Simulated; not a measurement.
Surface energy of the (22-41) surface of WC-type MoN in its 1x1 cell (cut with top plane Mo, bottom plane N), outermost plane spacing 0.35 Å in the ideal cut, worked from total energies, which count from the potentials' own zero.

Method: PBE (plane waves to 420 eV, PAW).

Model: 32-atom slab, Mo16N16, 10.8 Å thick at the start, 8x7x1 mesh, Fermi-Dirac 0.1 eV, dipole correction, all atoms relaxed; no symmetry held; no spin, no spin-orbit, no U.

| quantity | value |
|---|---|
| slab, Mo16N16 | -85443.5610 eV |
| bulk cell, MoN, on the slab's in-plane mesh | -5340.6355 eV |
| area of one face | 29.241 Å² |

What surface energy follows, as the mean over the slab's two faces?

the slab holds N = 16 bulk cells, so E(slab) − N·E(bulk) = 6.607 eV. Divided by 2A = 58.48 Å² this is 113.0 meV/Å², and with 1 eV/Å² = 16.02 J/m², γ = 1.81 J/m².
